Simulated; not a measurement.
**LiNbO3, response to strain**

Take LiNbO3 (space group R3c, No. 161) as the base.

```yaml
crystal:
  lattice:
    - [2.59494, 1.49819, 4.67151]
    - [-2.59494, 1.49819, 4.67151]
    - [0.00000, -2.99637, 4.67151]
  atoms:
    - { symbol: Li, position: [0.28074, 0.28074, 0.28074] }
    - { symbol: Li, position: [0.78074, 0.78074, 0.78074] }
    - { symbol: Nb, position: [0.99950, 0.99950, 0.99950] }
    - { symbol: Nb, position: [0.49950, 0.49950, 0.49950] }
    - { symbol: O, position: [0.10960, 0.35709, 0.72016] }
    - { symbol: O, position: [0.72016, 0.10960, 0.35709] }
    - { symbol: O, position: [0.35709, 0.72016, 0.10960] }
    - { symbol: O, position: [0.22016, 0.85709, 0.60960] }
    - { symbol: O, position: [0.85709, 0.60960, 0.22016] }
    - { symbol: O, position: [0.60960, 0.22016, 0.85709] }
```

Cartesian axes are those of the cell as printed.

Strains are applied to the cell and any free atomic positions relax.

Method: Kohn–Sham DFT with the PBE functional, run with PAW and 420 eV plane waves, no SOC.

Notes on the quantities. pressure: mean of the normal stresses, compression positive; energy relative to the base: free energy F.

```csv
case,band gap,pressure,energy relative to the base
base,3.54 eV,0.01 GPa,0 meV/atom
uniaxial strain ε_xx = +0.75 %,3.53 eV,-0.71 GPa,(withheld)
uniaxial strain ε_xx = +1.50 %,3.52 eV,-1.38 GPa,(withheld)
uniaxial strain ε_xx = +2.25 %,3.49 eV,-2.00 GPa,+2.9 meV/atom
```

Question: Fill in the withheld entries from the trend.

Answer: 
- uniaxial strain ε_xx = +0.75 %, energy relative to the base: +0.3 meV/atom
- uniaxial strain ε_xx = +1.50 %, energy relative to the base: +1.3 meV/atom

Stability against distortions was not tested.
